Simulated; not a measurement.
Model: cubic HfO2(111), 2x2 cell, 3 O-Hf-O trilayers, lowest trilayer fixed; cell 7.2 x 7.2 Å at 60°; two cation sites carry OH and two anion sites H; about 9 Å thick over the host's atoms, 12 atoms held. Computed with PBE-D3(BJ) (plane waves to 420 eV, PAW). Sampling: 2x2x1 k points. The slab states were run without spin polarisation. No spin-orbit coupling. Slab thickness, cell and mesh are as stated and are not converged limits. All energies are electronic energies at 0 K, without vibrations. Each state was relaxed from one prepared geometry.

End state of this step: H2O attacks the fragment of B2H6 (once exchanged) and H2 forms. Atoms near the product:

| atom | x (Å) | y (Å) | z (Å) |
|---|---|---|---|
| O(38) | 5.081 | 3.519 | 10.012 |
| H(41) | 3.627 | 4.052 | 9.519 |
| B(a0) | -1.391 | 3.991 | 11.085 |
| B(a1) | -0.118 | 3.026 | 11.900 |
| H(a2) | 0.014 | 3.845 | 10.935 |
| H(a3) | -1.360 | 3.014 | 12.152 |
| H(a5) | 2.867 | 3.726 | 12.801 |
| H(a6) | 0.164 | 1.951 | 11.454 |
| H(a7) | 0.436 | 3.504 | 12.846 |
| O(b0) | -1.592 | 5.270 | 11.614 |
| H(b1) | 3.490 | 4.061 | 13.057 |
| H(b2) | -2.415 | 5.682 | 11.309 |

Problem. What energy does it take to move H2 into the gas, one a cell, with the surface relaxed behind it, and what are its closest contacts before it leaves?

Solution. 0.08 eV. Its closest contacts to the rest of the cell: H(a5)...H(a7) 2.44 Å, H(b1)...H(b2) 2.70 Å, H(b1)...H(a3) 2.70 Å.

The cubic phase is not the stable one at low temperature (that is monoclinic); the slab is cut from it, its cell and bottom layer are held, and the free layers may rumple.
